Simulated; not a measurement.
Worked example: self-consistent single point of La2SeO2 (P1, 5 atoms in the cell) in the unnamed code.

Level of theory: PBEsol, PAW files made with PBE (plane waves; the unnamed code).

The change in words: atoms moved at random. Reference geometry:
```xyz
5
Lattice="4.0873 0.0000 0.0000 -2.0436 3.5397 0.0000 0.0000 0.0000 7.1638" Properties=species:S:1:pos:R:3 pbc="T T T"
La     2.0437     1.1799     5.0976
La     0.0000     2.3598     2.0662
Se     0.0000     0.0000     0.0000
O      2.0437     1.1799     2.6933
O      0.0000     2.3598     4.4705
```

Reference input (self-consistent single point, DFT, PBEsol, plane waves, PAW files made with PBE): basis.ecutwfc = 420 eV; kpoints.mp_grid.grid = 8 8 4; hamiltonian.xc = pbesol; hamiltonian.pseudopotentials = {kind: paw} (the program's default PAW files); scf.occupations.method = fixed. This run's input differs from it in these lines:

Unnamed-code input:
```diff
@@ -6,7 +6,7 @@
   atoms:
-    - { symbol: La, position: [0.666667, 0.333333, 0.711580] }
-    - { symbol: La, position: [0.333333, 0.666667, 0.288420] }
-    - { symbol: Se, position: [0.000000, 0.000000, 0.000000] }
-    - { symbol: O, position: [0.666667, 0.333333, 0.375960] }
-    - { symbol: O, position: [0.333333, 0.666667, 0.624040] }
+    - { symbol: La, position: [0.660748, 0.326966, 0.710204] }
+    - { symbol: La, position: [0.330001, 0.668487, 0.286768] }
+    - { symbol: Se, position: [0.005791, 0.007863, 0.001662] }
+    - { symbol: O, position: [0.674945, 0.338741, 0.373332] }
+    - { symbol: O, position: [0.328516, 0.657943, 0.628034] }
 basis:
```

Output (repeated stretches shortened):

```
SCF iter   1: F=—  HF=-18880.498000 eV  |F-HF|=—  |Δ(HF+E_count)|=         —  Δρ=7.02e-2  dr2=5.43e0  ethr=3.10e-3  ⟨swp⟩=4.1  Hψ=14962  notcnv=0  defer=175
all-band conjugate gradients solve this SCF's bands
preconditioner: auto → Resta (q_TF=auto, 2.416 Å⁻¹)
SCF iter   2: F=—  HF=-18879.599548 eV  |F-HF|=—  |Δ(HF+E_count)|=   8.98e-1  Δρ=3.42e-2  dr2=1.32e0  ethr=3.10e-3  ⟨swp⟩=6.5  Hψ=12525  notcnv=0  defer=237
   [... lines left out ...]
SCF iter   8: F=—  HF=-18879.367416 eV  |F-HF|=—  |Δ(HF+E_count)|=   7.00e-5  Δρ=6.89e-5  dr2=5.08e-6  ethr=1.46e-7  ⟨swp⟩=3.0  Hψ=7598  notcnv=0  defer=396
SCF iter   9: F=—  HF=-18879.367419 eV  |F-HF|=—  |Δ(HF+E_count)|=   3.29e-6  Δρ=8.18e-5  dr2=5.93e-6  ethr=1.02e-8  ⟨swp⟩=2.0  Hψ=6204  notcnv=0  defer=396
SCF iter  10: F=—  HF=-18879.367418 eV  |F-HF|=—  |Δ(HF+E_count)|=   9.37e-7  Δρ=1.22e-5  dr2=1.69e-7  ethr=1.02e-8  ⟨swp⟩=2.0  Hψ=6169  notcnv=0  defer=396
SCF iter  11: F=-18879.367418 eV  HF=-18879.367418 eV  |F-HF|=3.13e-9  |Δ(HF+E_count)|=   1.47e-8  Δρ=2.76e-6  dr2=1.14e-8  ethr=2.00e-10  ⟨swp⟩=19.3  Hψ=25176  notcnv=0
SCF 1 converged in 11 iterations: F = -18879.367418 eV  dr2 = 1.14e-8
Free energy (F): -18879.367418 eV
Internal energy: -18879.367418 eV  (E = F + TS)
E sigma→0 (E₀):  -18879.367418 eV
Fermi energy:    9.350568 eV
--- Forces (eV/Å), atoms counted from 1 ---
  atom   1  La     0.07603862     0.08517180     0.05783172
  atom   2  La     0.14480319     0.01361973     0.12064722
  atom   3  Se    -0.05169738    -0.11725857    -0.07233410
  atom   4  O     -0.16399110    -0.11592774     0.15386020
  atom   5  O     -0.00515695     0.13439334    -0.26001144
--- Stress (GPa, compression-positive) ---
       -2.707573       0.099800      -0.000737
        0.099800      -3.069144       0.154171
       -0.000737       0.154171      -3.070161
  P = ⅓ Tr σ = -2.9490 GPa (-29.490 kbar)
  The stress holds the Pulay correction. Without it, at fixed plane waves, as pw.x and ABINIT print it: P = -3.0967 GPa
```

The run converged in 11 iterations. Against the reference run the free energy goes up by 3.4 meV/atom, the pressure moves little (-2.90 to -2.95 GPa), the largest force goes from 0.093 to 0.293 eV/Å and the gap on the mesh goes from 2.303 to 2.263 eV.

The starting cell comes from a database of computed structures (which also holds hypothetical and non-ambient phases and stackings), without a prior relaxation at this level. For this run, on top of that: atoms moved at random. The unnamed code's pressure includes its estimate of the finite-basis (Pulay) stress.

Cost on one core of a shared machine: roughly 60 s.
